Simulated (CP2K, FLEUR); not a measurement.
A FLEUR input for a self-consistent single point of HfSi₂ (Cmcm, 6 atoms in the cell) (DFT, PBE, all-electron FLAPW (FLEUR), scalar-relativistic valence):

Input of the input generator:

```
HfSi2
&input film=f /
1.8441770000 -7.3791190000 0.0000000000
1.8441770000 7.3791190000 0.0000000000
0.0000000000 0.0000000000 3.6902040000
1.8897261246
1.0 1.0 1.0

6
72 0.8942600000 0.1057400000 0.2500000000
72 0.1057400000 0.8942600000 0.7500000000
14 0.2502100000 0.7497900000 0.2500000000
14 0.7497900000 0.2502100000 0.7500000000
14 0.4471700000 0.5528300000 0.7500000000
14 0.5528300000 0.4471700000 0.2500000000

&comp jspins=1 /
&kpt div1=7 div2=7 div3=7 /
&end /
```

```xml
<?xml version="1.0" encoding="UTF-8" standalone="no"?>
<fleurInput fleurInputVersion="0.39">
   <comment>
      HfSi2                                                                                               
   </comment>
   <calculationSetup>
      <cutoffs Kmax="3.8" Gmax="15.2" GmaxXC="15.2" numbands="0"/>
      <scfLoop itmax="100" minDistance="0.00001" maxIterBroyd="15" imix="Anderson" alpha="0.05" precondParam="0.0" spinf="2.0"/>
      <coreElectrons ctail="T" frcor="F" kcrel="0" coretail_lmax="0"/>
      <xcFunctional name="pbe" relativisticCorrections="F"/>
      <magnetism jspins="1"/>
      <soc l_soc="F" theta="0.0" phi="0.0" spav="F"/>
      <expertModes spex="0" secvar="F"/>
      <geometryOptimization l_f="T" forcealpha="1.0" forcemix="BFGS" epsdisp="0.00001" epsforce="0.00001"/>
      <ldaU l_linMix="F" mixParam="0.05" spinf="1.0"/>
   </calculationSetup>
   <cell>
      <bzIntegration valenceElectrons="68.0" mode="gauss" fermiSmearingEnergy="0.00499791">
         <kPointListSelection listName="default-1"/>
         <!-- k-points included here -->
         <xi:include xmlns:xi="http://www.w3.org/2001/XInclude" href="kpts.xml"> </xi:include>
      </bzIntegration>
      <!-- symmetry operations included here -->
      <xi:include xmlns:xi="http://www.w3.org/2001/XInclude" href="sym.xml"> </xi:include>
      <bulkLattice scale="1.0">
         <bravaisMatrix>
            <row-1>    3.4849894552864540   -13.9445139508322278     0.0000000000000000</row-1>
            <row-2>    3.4849894552864540    13.9445139508322278     0.0000000000000000</row-2>
            <row-3>    0.0000000000000000     0.0000000000000000     6.9734749039034183</row-3>
         </bravaisMatrix>
      </bulkLattice>
   </cell>
   <atomSpecies>
      <species name="Hafnium (Hf)" element="Hf" atomicNumber="72">
         <mtSphere radius="2.67" gridPoints="923" logIncrement="0.015"/>
         <atomicCutoffs lmax="10" lnonsphr="8"/>
         <electronConfig flipSpins="F">
            <coreConfig>(1s1/2) (2s1/2) (2p1/2) (2p3/2) (3s1/2) (3p1/2) (3p3/2) (4s1/2) (3d3/2) (3d5/2) (4p1/2) (4p3/2) (4d3/2) (4d5/2)</coreConfig>
            <valenceConfig>(5s1/2) (5p1/2) (5p3/2) (6s1/2) (4f5/2) (4f7/2) (5d3/2) (5d5/2)</valenceConfig>
            <stateOccupation state="(5d3/2)" spinUp="0.4" spinDown="0.4"/>
            <stateOccupation state="(5d5/2)" spinUp="0.6" spinDown="0.6"/>
         </electronConfig>
         <energyParameters s="6" p="6" d="5" f="5"/>
         <lo type="SCLO" l="0" n="5" eDeriv="0"/>
         <lo type="SCLO" l="1" n="5" eDeriv="0"/>
         <lo type="SCLO" l="3" n="4" eDeriv="0"/>
      </species>
      <species name="Silicon (Si)" element="Si" atomicNumber="14">
         <mtSphere radius="2.14" gridPoints="737" logIncrement="0.016"/>
         <atomicCutoffs lmax="8" lnonsphr="6"/>
         <electronConfig flipSpins="F">
            <coreConfig>(1s1/2) (2s1/2) (2p1/2) (2p3/2)</coreConfig>
            <valenceConfig>(3s1/2) (3p1/2) (3p3/2)</valenceConfig>
            <stateOccupation state="(3p1/2)" spinUp="0.3333333333333" spinDown="0.3333333333333"/>
            <stateOccupation state="(3p3/2)" spinUp="0.6666666666667" spinDown="0.6666666666667"/>
         </electronConfig>
         <energyParameters s="3" p="3" d="3" f="4"/>
      </species>
   </atomSpecies>
   <atomGroups>
      <atomGroup species="Hafnium (Hf)">
         <relPos label="                   1">-.1057400000 .1057400000 1.000/4.000</relPos>
         <relPos label="                   2">.1057400000 -.1057400000 -1.000/4.000</relPos>
         <force calculate="T" relaxXYZ="TTT"/>
      </atomGroup>
      <atomGroup species="Silicon (Si)">
         <relPos label="                   3">.2502100000 -.2502100000 1.000/4.000</relPos>
         <relPos label="                   4">-.2502100000 .2502100000 -1.000/4.000</relPos>
         <force calculate="T" relaxXYZ="TTT"/>
      </atomGroup>
      <atomGroup species="Silicon (Si)">
         <relPos label="                   5">.4471700000 -.4471700000 -1.000/4.000</relPos>
         <relPos label="                   6">-.4471700000 .4471700000 1.000/4.000</relPos>
         <force calculate="T" relaxXYZ="TTT"/>
      </atomGroup>
   </atomGroups>
   <output dos="F" band="F" slice="F">
      <checks vchk="F" cdinf="F"/>
      <bandDOS minEnergy="-.5*Htr" maxEnergy="0.5*Htr" sigma="0.015" storeEVData="T"/>
      <vacuumDOS vacdos="F" integ="F" star="F" nstars="0" locx1="0.0" locy1="0.0" locx2="0.0" locy2="0.0" nstm="0" tworkf="0.0"/>
      <unfoldingBand unfoldBand="F" supercellX="1" supercellY="1" supercellZ="1"/>
      <plotting iplot="0" polar="F">
         <plot TwoD="T" vec1="  1.0  0.0  0.0" vec2="  0.0  1.0  0.0" vec3="  0.0  0.0  1.0" zero="  0.0  0.0  0.0" file="plot"/>
      </plotting>
      <chargeDensitySlicing numkpt="0" minEigenval="0.0" maxEigenval="0.0" nnne="0" pallst="F"/>
      <specialOutput eonly="F"/>
      <magneticCircularDichroism mcd="F" energyLo="-10.0" energyUp="0.0"/>
   </output>
  <!-- We include the file relax.xml here to enable relaxations (see documentation) -->
  <xi:include xmlns:xi="http://www.w3.org/2001/XInclude" href="relax.xml"> <xi:fallback/> </xi:include>
</fleurInput>
```

### Question
Translate this input to CP2K.

### Answer
One input that does it (others would too):

```
&GLOBAL
  PROJECT hfsi2
  RUN_TYPE ENERGY_FORCE
  PRINT_LEVEL LOW
&END GLOBAL
&FORCE_EVAL
  METHOD Quickstep
  STRESS_TENSOR ANALYTICAL
  &DFT
    BASIS_SET_FILE_NAME BASIS_MOLOPT
    POTENTIAL_FILE_NAME GTH_POTENTIALS
    &QS
      METHOD GPW
      EPS_DEFAULT 1E-10
    &END QS
    &MGRID
      CUTOFF 500
      REL_CUTOFF 40
      NGRIDS 5
    &END MGRID
    &SCF
      SCF_GUESS ATOMIC
      EPS_SCF 1E-6
      MAX_SCF 100
      ADDED_MOS 8
      &DIAGONALIZATION
        ALGORITHM STANDARD
      &END DIAGONALIZATION
      &MIXING
        METHOD BROYDEN_MIXING
        ALPHA 0.3
        NBUFFER 12
        BETA 1
      &END MIXING
      &SMEAR ON
        METHOD GAUSSIAN
        SIGMA [eV] 0.136
      &END SMEAR
    &END SCF
    &KPOINTS
      SCHEME MONKHORST-PACK 7 7 7
    &END KPOINTS
    &XC
      &XC_FUNCTIONAL PBE
      &END XC_FUNCTIONAL
    &END XC
    &PRINT
      &MO
        EIGENVALUES T
        OCCUPATION_NUMBERS T
        NDIGITS 8
        FILENAME mo
        &EACH
          QS_SCF 0
        &END EACH
        ADD_LAST NUMERIC
      &END MO
      &MULLIKEN OFF
      &END MULLIKEN
    &END PRINT
  &END DFT
  &SUBSYS
    &CELL
      A 7.60607600 0.00000000 0.00000000
      B -6.71179300 3.57829800 0.00000000
      C 0.00000000 0.00000000 3.69020400
      PERIODIC XYZ
    &END CELL
    &COORD
      SCALED
      Hf       0.89426000     0.10574000     0.25000000
      Hf       0.10574000     0.89426000     0.75000000
      Si       0.25021000     0.74979000     0.25000000
      Si       0.74979000     0.25021000     0.75000000
      Si       0.44717000     0.55283000     0.75000000
      Si       0.55283000     0.44717000     0.25000000
    &END COORD
    &KIND Hf
      BASIS_SET DZVP-MOLOPT-SR-GTH-q12
      POTENTIAL GTH-PBE-q12
    &END KIND
    &KIND Si
      BASIS_SET DZVP-MOLOPT-SR-GTH-q4
      POTENTIAL GTH-PBE-q4
    &END KIND
  &END SUBSYS
  &PRINT
    &FORCES ON
    &END FORCES
    &STRESS_TENSOR ON
    &END STRESS_TENSOR
  &END PRINT
&END FORCE_EVAL
```

Basis, cutoffs, solver keys and any potentials are the target program's own. This input uses DFT PBE, GPW, DZVP-MOLOPT-SR-GTH basis, GTH-PBE potentials (GTH_POTENTIALS).

The starting cell comes from a database of computed structures (which also holds hypothetical and non-ambient phases and stackings), without a prior relaxation at this level. Its lattice was rescaled by a random factor within 2.5 % of one.
